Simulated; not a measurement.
Starting structure for the (21-30) surface of WC-type WN in its 1x1 cell (cut with top plane W, bottom plane N), outermost plane spacing 0.31 Å in the ideal cut.

```yaml
crystal:
  lattice:
    - [2.90266, 0.00000, 0.00000]
    - [0.00000, 7.58812, 0.00000]
    - [0.00000, 0.00000, 27.00000]
  atoms:
    - { symbol: N, position: [0.00000, 0.42857, 0.30297] }
    - { symbol: W, position: [0.50000, 0.64286, 0.31456] }
    - { symbol: N, position: [0.00000, 0.07143, 0.33774] }
    - { symbol: W, position: [0.50000, 0.28571, 0.34933] }
    - { symbol: N, position: [0.00000, 0.71429, 0.37251] }
    - { symbol: W, position: [0.50000, 0.92857, 0.38410] }
    - { symbol: N, position: [0.00000, 0.35714, 0.40728] }
    - { symbol: W, position: [0.50000, 0.57143, 0.41887] }
    - { symbol: N, position: [0.00000, 0.00000, 0.44205] }
    - { symbol: W, position: [0.50000, 0.21429, 0.45364] }
    - { symbol: N, position: [0.00000, 0.64286, 0.47682] }
    - { symbol: W, position: [0.50000, 0.85714, 0.48841] }
    - { symbol: N, position: [0.00000, 0.28571, 0.51159] }
    - { symbol: W, position: [0.50000, 0.50000, 0.52318] }
    - { symbol: N, position: [0.00000, 0.92857, 0.54636] }
    - { symbol: W, position: [0.50000, 0.14286, 0.55795] }
    - { symbol: N, position: [0.00000, 0.57143, 0.58113] }
    - { symbol: W, position: [0.50000, 0.78571, 0.59272] }
    - { symbol: N, position: [0.00000, 0.21429, 0.61590] }
    - { symbol: W, position: [0.50000, 0.42857, 0.62749] }
    - { symbol: N, position: [0.00000, 0.85714, 0.65067] }
    - { symbol: W, position: [0.50000, 0.07143, 0.66226] }
    - { symbol: N, position: [0.00000, 0.50000, 0.68544] }
    - { symbol: W, position: [0.50000, 0.71429, 0.69703] }
```

Level of theory: PBE (plane waves to 420 eV, PAW).

Slab: 24 atoms, N12W12, 10.6 Å thick at the start; k 13x5x1, smearing 0.1 eV, dipole-corrected; all atoms relaxed; symmetry of the start imposed; no spin, no spin-orbit, no U.

**Question.** Which atoms move most when this structure relaxes, how far, and what energy is gained?

**Answer.** the energy falls by 1.35 eV. Moves over a fifth of the largest (Å, atoms counted from 1):

```tsv
atom	Δx	Δy	Δz
W2	0.00	-0.19	0.14
W24	0.00	-0.07	-0.17
W22	0.00	-0.05	-0.13
N1	0.00	-0.04	0.11
N3	0.00	0.04	0.10
N21	0.00	0.04	0.10
N23	0.00	0.05	-0.09
N5	0.00	0.07	-0.05
W6	0.00	0.05	-0.05
W8	0.00	0.02	-0.05
W20	0.00	0.02	0.06
W12	0.00	0.02	-0.04
N19	0.00	0.04	0.03
```

Path of the relaxation:

| step | E − E_final (eV) | largest force component (eV/Å) |
|---|---|---|
| 1 | 1.346 | 2.710 |
| 2 | 0.125 | 0.624 |
| 3 | 0.026 | 0.326 |
| 5 | 0.003 | 0.121 |
| 6 | 0.000 | 0.043 |
| 7 | 0.000 | 0.012 |
